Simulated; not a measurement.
Worked example: self-consistent single point of GaPPt5 (P4/mmm, 7 atoms in the cell) in the unnamed code.

Computed with LDA (PW92), PAW files made with PBE (plane waves; the unnamed code).

```
GaPPt5
1.0
    3.84868     0.00000     0.00000
    0.00000     3.84868     0.00000
    0.00000     0.00000     6.76343
Ga P Pt
1 1 5
Direct
  0.50000   0.50000   0.00000
  0.00000   0.00000   0.50000
  0.00000   0.50000   0.28992
  0.00000   0.50000   0.71008
  0.50000   0.00000   0.28992
  0.50000   0.00000   0.71008
  0.00000   0.00000   0.00000
```

Reference input (self-consistent single point, DFT, PBEsol, plane waves, PAW files made with PBE): basis.ecutwfc = 420 eV; kpoints.mp_grid.grid = 7 7 4; hamiltonian.xc = pbesol; hamiltonian.pseudopotentials = {kind: paw} (the program's default PAW files); scf.occupations.method = gaussian; scf.occupations.width = 0.1 eV. This run's input differs from it in these lines:

Unnamed-code input:
```diff
@@ -18,3 +18,3 @@
 hamiltonian:
-  xc: pbesol
+  xc: lda
   pseudopotentials: { paw: { folder: ./paw }, kind: paw }
```

Output, abridged:

```
SCF iter   1: F=—  HF=-65671.701052 eV  |F-HF|=—  |Δ(HF+E_count)|=         —  Δρ=1.08e-1  dr2=1.65e1  ethr=3.10e-3  ⟨swp⟩=6.1  Hψ=7193  notcnv=0  defer=11
all-band conjugate gradients solve this SCF's bands
preconditioner: auto → Kerker (q_TF=auto, 2.763 Å⁻¹)
SCF iter   2: F=—  HF=-65668.922292 eV  |F-HF|=—  |Δ(HF+E_count)|=    2.78e0  Δρ=5.38e-2  dr2=5.20e0  ethr=3.10e-3  ⟨swp⟩=2.0  Hψ=3085  notcnv=0  defer=131
   [... lines left out ...]
SCF iter   7: F=—  HF=-65667.704586 eV  |F-HF|=—  |Δ(HF+E_count)|=   1.26e-4  Δρ=2.49e-4  dr2=1.09e-4  ethr=9.02e-7  ⟨swp⟩=2.2  Hψ=2452  notcnv=0  defer=126
SCF iter   8: F=—  HF=-65667.704571 eV  |F-HF|=—  |Δ(HF+E_count)|=   1.48e-5  Δρ=6.95e-5  dr2=9.88e-6  ethr=1.01e-7  ⟨swp⟩=2.0  Hψ=2701  notcnv=0  defer=126
SCF iter   9: F=—  HF=-65667.704583 eV  |F-HF|=—  |Δ(HF+E_count)|=   1.21e-5  Δρ=2.71e-5  dr2=1.11e-6  ethr=9.15e-9  ⟨swp⟩=2.0  Hψ=2838  notcnv=0  defer=126
SCF iter  10: F=-65667.704583 eV  HF=-65667.704583 eV  |F-HF|=1.93e-8  |Δ(HF+E_count)|=   2.10e-7  Δρ=6.66e-6  dr2=6.08e-8  ethr=9.26e-11  ⟨swp⟩=10.6  Hψ=9528  notcnv=0
SCF 1 converged in 10 iterations: F = -65667.704583 eV  dr2 = 6.08e-8
Free energy (F): -65667.704583 eV
Internal energy: -65667.698785 eV  (E = F + TS)
E sigma→0 (E₀):  -65667.701684 eV
Entropy (-TS):   -0.005798 eV (-0.828 meV/atom)
Fermi energy:    21.528102 eV
--- Forces (eV/Å), atoms counted from 1 ---
  atom   1  Ga     0.00000000     0.00000000     0.00000000
  atom   2  P      0.00000000     0.00000000     0.00000000
  atom   3  Pt     0.00000000     0.00000000     0.01996763
  atom   4  Pt     0.00000000     0.00000000    -0.01996763
  atom   5  Pt     0.00000000     0.00000000     0.01996763
  atom   6  Pt     0.00000000     0.00000000    -0.01996763
  atom   7  Pt    -0.00000000     0.00000000     0.00000000
--- Stress (GPa, compression-positive) ---
        5.286159       0.000000       0.000000
        0.000000       5.286159       0.000000
        0.000000       0.000000       5.284675
  P = ⅓ Tr σ = 5.2857 GPa (52.857 kbar)
  The stress holds the Pulay correction. Without it, at fixed plane waves, as pw.x and ABINIT print it: P = 5.2277 GPa
```

The run converged in 10 iterations. Against the reference run the pressure goes from 10.34 to 5.29 GPa and the largest force goes from 0.055 to 0.020 eV/Å.

The starting cell comes from a database of computed structures (which also holds hypothetical and non-ambient phases and stackings), without a prior relaxation at this level. Its lattice was rescaled by a random factor within 2.5 % of one. Spin polarisation is off. With a pressure of about 5 GPa the cell is away from its equilibrium volume at this level. The unnamed code's pressure includes its estimate of the finite-basis (Pulay) stress.
